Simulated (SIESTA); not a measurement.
# Worked example: self-consistent single point of Sn (R-3m, 2 atoms in the cell) in SIESTA

Computed with GGA PBE, numerical atomic orbitals TZP, PseudoDojo PBE standard norm-conserving potentials (rewritten from UPF to PSML) run with SIESTA.

This input was run:

```
# files in the folder: Sn.psml (PseudoDojo PBE standard)
SystemName  Sn
SystemLabel siesta

NumberOfAtoms                2
NumberOfSpecies              1
%block ChemicalSpeciesLabel
  1 50 Sn
%endblock ChemicalSpeciesLabel
LatticeConstant              1.0 Ang
%block LatticeVectors
     0.000000000    3.254234000    3.254234000
     3.254234000    0.000000000    3.254234000
     3.254234000    3.254234000    0.000000000
%endblock LatticeVectors
AtomicCoordinatesFormat      Bohr
%block AtomicCoordinatesAndAtomicSpecies
     0.054547050    0.054547050    0.054547050  1
     3.074805503    3.074805503    3.074805503  1
%endblock AtomicCoordinatesAndAtomicSpecies

XC.functional                GGA
XC.authors                   PBE
PAO.BasisSize                TZP
PAO.EnergyShift              0.01 Ry
MeshCutoff                   400 Ry
%block kgrid.MonkhorstPack
    5   0   0  0.0
    0   5   0  0.0
    0   0   5  0.0
%endblock kgrid.MonkhorstPack
OccupationFunction           FD
ElectronicTemperature        0.02 eV

MaxSCFIterations             150
SCF.Mixer.Method             Pulay
SCF.Mixer.Weight             0.2
SCF.Mixer.History            6
SCF.DM.Tolerance             1.0E-04
Diag.ParallelOverK           true
WriteForces                  true
```

Log, with long lists cut:

```
reinit: Reading from file input.fdf

reinit: System Name: Sn
reinit: System Label: siesta

coor:   Atomic-coordinates input format  =     Cartesian coordinates
coor:                                            (in Bohr units)

siesta: Atomic coordinates (Bohr) and species
siesta:      0.05455   0.05455   0.05455  1        1
siesta:      3.07481   3.07481   3.07481  1        2

siesta: System type = bulk

initatomlists: Number of atoms, orbitals, and projectors:      2    44    64

siesta: ******************** Simulation parameters ****************************
redata: Spin configuration                          = none
redata: Time-Reversal Symmetry                      = T
redata: Number of Atomic Species                    =        1
redata: Mesh Cutoff                                 =   400.0000 Ry
redata: Net charge of the system                    =     0.0000 |e|
redata: Min. number of SCF Iter                     =        0
redata: Max. number of SCF Iter                     =      150
redata: SCF convergence failure will abort job
redata: SCF mix quantity                            = Hamiltonian
redata: Mix DM or H after convergence               =   F
redata: Recompute H after scf cycle                 =   F
redata: Mix DM in first SCF step                    =   T
redata: No kicks to SCF
redata: DM Mixing Weight for Kicks                  =     0.5000
redata: Require Harris convergence for SCF          =   F
redata: Harris energy tolerance for SCF             =     0.000100 eV
redata: Require DM convergence for SCF              =   T
redata: DM tolerance for SCF                        =     0.000100
redata: Require EDM convergence for SCF             =   F
redata: EDM tolerance for SCF                       =     0.001000 eV
redata: Require H convergence for SCF               =   T
redata: Hamiltonian tolerance for SCF               =     0.001000 eV
redata: Require (free) Energy convergence for SCF   =   F
redata: (free) Energy tolerance for SCF             =     0.000100 eV
redata: Using DFT-D3 dispersion                     =   F
redata: Using Saved Data (generic)                  =   F
redata: Method of Calculation                       = Diagonalization
redata: Electronic Temperature                      =   232.0904 K
redata: Number of TDED substeps                     =        3
redata: Dynamics option                             = Single-point calculation
redata: Save all siesta data in one NC              =   F
redata: ***********************************************************************

%block SCF.Mixers
  Pulay
%endblock SCF.Mixers

%block SCF.Mixer.Pulay
  # Mixing method
  method pulay
  variant stable

  # Mixing options
  weight 0.2000
  weight.linear 0.2000
  history 6
%endblock SCF.Mixer.Pulay

DM_history_depth set to one: no extrapolation allowed by default for geometry relaxation
Size of DM history Fstack: 1
Total number of electrons:    28.000000
Total ionic charge:    28.000000

* ProcessorY, Blocksize:    1  45

* Orbital distribution balance (max,min):    44    44

 Kpoints in:           75 . Kpoints trimmed:           63

siesta: k-grid: Number of k-points = 63
siesta: k-points from Monkhorst-Pack grid
siesta: k-cutoff (effective) =    11.505 Ang
siesta: k-point supercell and displacements
siesta: k-grid:     5     0     0      0.000
siesta: k-grid:     0     5     0      0.000
siesta: k-grid:     0     0     5      0.000

diag: Algorithm                                     = D&C
diag: Parallel over k                               =   F
diag: Use parallel 2D distribution                  =   F
diag: Parallel block-size                           = 45
diag: Parallel distribution                         =     1 x     1
diag: Used triangular part                          = Lower
diag: Absolute tolerance                            =  0.100E-15
diag: Orthogonalization factor                      =  0.100E-05
diag: Memory factor                                 =  1.0000

superc: Internal auxiliary supercell:     5 x     5 x     5  =     125
superc: Number of atoms, orbitals, and projectors:    250   5500   8000

                        Single-point calculation

superc: Internal auxiliary supercell:     5 x     5 x     5  =     125
superc: Number of atoms, orbitals, and projectors:    250   5500   8000

outcell: Unit cell vectors (Ang):
        0.000000    3.254234    3.254234
        3.254234    0.000000    3.254234
        3.254234    3.254234    0.000000

outcell: Cell vector modules (Ang)   :    4.602182    4.602182    4.602182
outcell: Cell angles (23,13,12) (deg):     60.0000     60.0000     60.0000
outcell: Cell volume (Ang**3)        :     68.9249
new_DM -- step:     1
Initializing Density Matrix...

Attempting to read DM from file... Failed...
DM filled with atomic data:

InitMesh: MESH = 48 x 48 x 48 = 110592
InitMesh: Mesh cutoff (required, used) =   400.000   450.971 Ry

stepf: Fermi-Dirac step function

        iscf     Eharris(eV)        E_KS(eV)     FreeEng(eV)     dDmax    Ef(eV) dHmax(eV)
   scf:    1    -4289.442815    -4288.349239    -4288.350277  1.152154 -3.268951  2.639226
   scf:    2    -4288.541162    -4288.447589    -4288.448616  0.051494 -3.350490  1.877692
   scf:    3    -4288.623503    -4288.547821    -4288.548826  0.112464 -3.532152  0.086574
   scf:    4    -4288.548135    -4288.548152    -4288.549168  0.009637 -3.510382  0.103695
   scf:    5    -4288.548588    -4288.548415    -4288.549432  0.007260 -3.495766  0.010783
   scf:    6    -4288.548430    -4288.548423    -4288.549435  0.000181 -3.495962  0.005387
   scf:    7    -4288.548427    -4288.548425    -4288.549435  0.000356 -3.496584  0.001536
   scf:    8    -4288.548425    -4288.548425    -4288.549436  0.000121 -3.496332  0.000281
   scf:    9    -4288.548425    -4288.548425    -4288.549436  0.000016 -3.496363  0.000006

SCF Convergence by DM+H criterion
max |DM_out - DM_in|         :     0.0000158503
max |H_out - H_in|      (eV) :     0.0000060192
SCF cycle converged after 9 iterations

Using DM_out to compute the final energy and forces

siesta: E_KS(eV) =            -4288.5484

siesta: E_KS - E_eggbox =     -4288.5484

siesta: Atomic forces (eV/Ang):
     1   -0.226103   -0.226103   -0.226103
     2    0.225704    0.225704    0.225704
   Tot   -0.000399   -0.000399   -0.000399
   Max    0.226103
   Res    0.225903    sqrt( Sum f_i^2 / 3N )
   Max    0.226103    constrained

Stress tensor Voigt[x,y,z,yz,xz,xy] (kbar):      -26.16      -26.16      -26.16       -7.78       -7.78       -7.78
(Free)E + p*V (eV/cell)    -4287.4241
Target enthalpy (eV/cell)    -4288.5494

siesta: Program's energy decomposition (eV):
siesta: Ebs     =      -565.207850
siesta: Eions   =      3641.738807
siesta: Ena     =       127.223536
siesta: Ekin    =      2547.247119
siesta: Enl     =     -2121.500137
siesta: Eso     =         0.000000
siesta: Edftu   =         0.000000
siesta: DEna    =         0.830649
siesta: DUscf   =         0.511605
siesta: DUext   =         0.000000
siesta: Ex      =     -1132.960356
siesta: Ec      =       -68.162034
siesta: Exc     =     -1201.122390
siesta: Eharris =     -4288.548425
siesta: Etot    =     -4288.548425
siesta: FreeEng =     -4288.549436

siesta: Atomic forces (eV/Ang):
siesta:      1   -0.226103   -0.226103   -0.226103
siesta:      2    0.225704    0.225704    0.225704
siesta: ----------------------------------------
siesta:    Tot   -0.000399   -0.000399   -0.000399

siesta: Stress tensor (static) (eV/Ang**3):
siesta:    -0.016327   -0.004855   -0.004855
siesta:    -0.004855   -0.016327   -0.004855
siesta:    -0.004855   -0.004855   -0.016327

siesta: Cell volume =         68.924929 Ang**3

siesta: Pressure (static):
siesta:                Solid            Molecule  Units
siesta:           0.00017783          0.00012077  Ry/Bohr**3
siesta:           0.01632734          0.01108903  eV/Ang**3
siesta:          26.15928398         17.76658045  kBar
```

The run converged in 9 iterations.

The starting cell has typed, rounded lattice constants, without a prior relaxation at this level. Its lattice was rescaled by up to half a per cent. One atom was moved a little off its site on purpose. Values carry the incompleteness of an atom-centred basis.
